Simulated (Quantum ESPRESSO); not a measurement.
Input and output of a self-consistent single point for Al2Cu (I4/mcm, 6 atoms in the cell) (Quantum ESPRESSO)

Method: PBE, PSlibrary PAW (PBE) pseudopotentials (plane waves; Quantum ESPRESSO).

This input was run:

```fortran
&control
 calculation = 'scf'
 prefix = 'al2cu'
 outdir = './out'
 pseudo_dir = './'
 verbosity = 'high'
 tprnfor = .true.
 tstress = .true.
/
&system
 ibrav = 0
 nat = 6
 ntyp = 2
 ecutwfc = 50
 ecutrho = 300
 occupations = 'smearing'
 smearing = 'gaussian'
 degauss = 0.019992
/
&electrons
 conv_thr = 1.0d-9
/
ATOMIC_SPECIES
Al    26.9815  Al.pbe-n-kjpaw_psl.1.0.0.UPF
Cu    63.5460  Cu.pbe-dn-kjpaw_psl.1.0.0.UPF
ATOMIC_POSITIONS crystal
Al    0.841390000    0.658610000    0.500000000
Al    0.158610000    0.341390000    0.500000000
Al    0.658610000    0.158610000    0.817220000
Al    0.341390000    0.841390000    0.182780000
Cu    0.250000000    0.250000000    0.000000000
Cu    0.750000000    0.750000000    0.000000000
K_POINTS automatic
6 6 6  0 0 0
CELL_PARAMETERS angstrom
  -2.998900000     2.998900000     2.392735000
   2.998900000    -2.998900000     2.392735000
   2.998900000     2.998900000    -2.392735000
```

The program printed (abridged):

```
     file Al.pbe-n-kjpaw_psl.1.0.0.UPF: wavefunction(s)  3S 3P renormalized
     file Cu.pbe-dn-kjpaw_psl.1.0.0.UPF: wavefunction(s)  4S 3D renormalized
     Message from routine setup:
     using ibrav=0 with symmetry is DISCOURAGED, use correct ibrav instead
     G-vector sticks info
     --------------------
     sticks:   dense  smooth     PW     G-vecs:    dense   smooth      PW
     Sum        1733    1153    375                50925    27749    5231

     bravais-lattice index     =            0
     lattice parameter (alat)  =       9.2020  a.u.
     unit-cell volume          =     580.8649 (a.u.)^3
     number of atoms/cell      =            6
     number of atomic types    =            2
     number of electrons       =        34.00
     number of Kohn-Sham states=           21
     kinetic-energy cutoff     =      50.0000  Ry
     charge density cutoff     =     300.0000  Ry
     scf convergence threshold =      1.0E-09
     mixing beta               =       0.7000
     number of iterations used =            8  plain     mixing
     Exchange-correlation= SLA  PW   PBX  PBC
                           (   1   4   3   4   0   0   0)

     crystal axes: (cart. coord. in units of alat)
               a(1) = (  -0.615854   0.615854   0.491372 )
               a(2) = (   0.615854  -0.615854   0.491372 )
               a(3) = (   0.615854   0.615854  -0.491372 )

     reciprocal axes: (cart. coord. in units 2 pi/alat)
               b(1) = (  0.000000  0.811880  1.017558 )
               b(2) = (  0.811880  0.000000  1.017558 )
               b(3) = (  0.811880  0.811880  0.000000 )

     ./Al.pbe-n-kjpaw_psl.1.0.0.UPF
     Pseudo is Projector augmented-wave + core cor, Zval =  3.0
     Shape of augmentation charge: PSQ
     Using radial grid of 1135 points,  6 beta functions with:
     Q(r) pseudized with 0 coefficients

     ./Cu.pbe-dn-kjpaw_psl.1.0.0.UPF
   [... lines left out ...]
         6        Cu     tau(   6) = (   0.0000000   0.0000000   0.7370584  )

   Crystallographic axes

     site n.     atom                  positions (cryst. coord.)
         1        Al     tau(   1) = (  0.8413900  0.6586100  0.5000000  )
         2        Al     tau(   2) = (  0.1586100  0.3413900  0.5000000  )
         3        Al     tau(   3) = (  0.6586100  0.1586100  0.8172200  )
         4        Al     tau(   4) = (  0.3413900  0.8413900  0.1827800  )
         5        Cu     tau(   5) = (  0.2500000  0.2500000  0.0000000  )
         6        Cu     tau(   6) = (  0.7500000  0.7500000  0.0000000  )

     number of k points=    30  Gaussian smearing, width (Ry)=  0.0200
                       cart. coord. in units 2pi/alat
        k(    1) = (   0.0000000   0.0000000   0.0000000), wk =   0.0092593
        k(    2) = (   0.1353134   0.1353134   0.0000000), wk =   0.0370370
        k(    3) = (   0.2706267   0.2706267   0.0000000), wk =   0.0370370
   [... 27 lines left out ...]

     Dense  grid:    50925 G-vectors     FFT dimensions: (  54,  54,  54)

     Smooth grid:    27749 G-vectors     FFT dimensions: (  48,  48,  45)

     Initial potential from superposition of free atoms

     starting charge      33.9907, renormalised to      34.0000
     Self-consistent Calculation

     iteration #  1     ecut=    50.00 Ry     beta= 0.70
     Davidson diagonalization with overlap

---- Real-time Memory Report at c_bands before calling an iterative solver
           211 MiB given to the printing process from OS
            81 MiB allocation reported by mallinfo(arena+hblkhd)
------------------
     ethr =  1.00E-02,  avg # of iterations =  3.0

     total energy              =    -584.01662370 Ry
     estimated scf accuracy    <       0.36844893 Ry

     iteration #  2     ecut=    50.00 Ry     beta= 0.70
     Davidson diagonalization with overlap

---- Real-time Memory Report at c_bands before calling an iterative solver
           255 MiB given to the printing process from OS
            97 MiB allocation reported by mallinfo(arena+hblkhd)
------------------
     ethr =  1.08E-03,  avg # of iterations =  3.1

     total energy              =    -584.04352285 Ry
     estimated scf accuracy    <       1.89907662 Ry

     iteration #  3     ecut=    50.00 Ry     beta= 0.70
   [... lines left out ...]
------------------
     ethr =  1.08E-03,  avg # of iterations =  2.4

     total energy              =    -584.26099617 Ry
     estimated scf accuracy    <       0.02696427 Ry

   [... 6 blocks of this kind left out ...]

     iteration # 10     ecut=    50.00 Ry     beta= 0.70
     Davidson diagonalization with overlap

---- Real-time Memory Report at c_bands before calling an iterative solver
           265 MiB given to the printing process from OS
           104 MiB allocation reported by mallinfo(arena+hblkhd)
------------------
     ethr =  5.02E-10,  avg # of iterations =  2.6

     total energy              =    -584.27695065 Ry
     estimated scf accuracy    <       0.00000003 Ry

     iteration # 11     ecut=    50.00 Ry     beta= 0.70
     Davidson diagonalization with overlap

---- Real-time Memory Report at c_bands before calling an iterative solver
           265 MiB given to the printing process from OS
           104 MiB allocation reported by mallinfo(arena+hblkhd)
------------------
     ethr =  8.98E-11,  avg # of iterations =  3.6
     End of self-consistent calculation

          k = 0.0000 0.0000 0.0000 (  3487 PWs)   bands (ev):

    -1.3190   4.2286   4.4336   4.4407   4.4407   5.3968   5.5522   5.8704
     6.1937   6.4736   6.4736   6.6447   6.6447   7.6458   8.3354   8.4787
     8.4787   8.8629   9.5214   9.7518  11.3243

     occupation numbers
     1.0000   1.0000   1.0000   1.0000   1.0000   1.0000   1.0000   1.0000
     1.0000   1.0000   1.0000   1.0000   1.0000   1.0000   1.0000   1.0000
     1.0000   1.0000   0.8333   0.4089   0.0000

          k = 0.1353 0.1353 0.0000 (  3482 PWs)   bands (ev):

    -1.0872   3.7460   4.3919   4.4227   4.5117   5.2792   5.5922   5.6029
     5.7474   6.0324   6.4720   6.4738   6.9539   7.8234   7.8812   8.2490
     8.7291   9.0756  10.4320  10.7826  11.9380

     occupation numbers
     1.0000   1.0000   1.0000   1.0000   1.0000   1.0000   1.0000   1.0000
     1.0000   1.0000   1.0000   1.0000   1.0000   1.0000   1.0000   1.0000
     1.0000   0.9995   0.0001   0.0000   0.0000

   [... 28 blocks of this kind left out ...]

     the Fermi energy is     9.7075 ev

!    total energy              =    -584.27695066 Ry
     estimated scf accuracy    <          2.3E-10 Ry
     smearing contrib. (-TS)   =      -0.00496275 Ry
     internal energy E=F+TS    =    -584.27198791 Ry

     The total energy is F=E-TS. E is the sum of the following terms:
     one-electron contribution =    -130.71075227 Ry
     hartree contribution      =     102.47884046 Ry
     xc contribution           =     -99.68475706 Ry
     ewald contribution        =    -137.88833167 Ry
     one-center paw contrib.   =    -318.46698737 Ry
      -> PAW hartree energy AE =     206.33915197 Ry
      -> PAW hartree energy PS =    -204.96315207 Ry
      -> PAW xc energy AE      =    -416.45156706 Ry
      -> PAW xc energy PS      =      96.60857979 Ry
      -> total E_H with PAW    =     103.85484035 Ry
      -> total E_XC with PAW   =    -419.52774433 Ry

     convergence has been achieved in  11 iterations

     Forces acting on atoms (cartesian axes, Ry/au):

     atom    1 type  1   force =    -0.00107289    0.00107289    0.00000000
     atom    2 type  1   force =     0.00107289   -0.00107289    0.00000000
     atom    3 type  1   force =    -0.00107289   -0.00107289    0.00000000
     atom    4 type  1   force =     0.00107289    0.00107289   -0.00000000
     atom    5 type  2   force =     0.00000000    0.00000000    0.00000000
     atom    6 type  2   force =    -0.00000000   -0.00000000    0.00000000

     Total force =     0.003035     Total SCF correction =     0.000004

          total   stress  (Ry/bohr**3)                   (kbar)     P=       38.84
   0.00019263  -0.00000000  -0.00000000           28.34       -0.00       -0.00
  -0.00000000   0.00019263  -0.00000000           -0.00       28.34       -0.00
  -0.00000000  -0.00000000   0.00040687           -0.00       -0.00       59.85

   JOB DONE.
```

The run converged in 11 iterations.

The starting cell comes from a database of computed structures (which also holds hypothetical and non-ambient phases and stackings), without a prior relaxation at this level. Spin polarisation is off. With a pressure of about 4 GPa the cell is away from its equilibrium volume at this level.

Cost on one core of a shared machine: roughly 2 min.
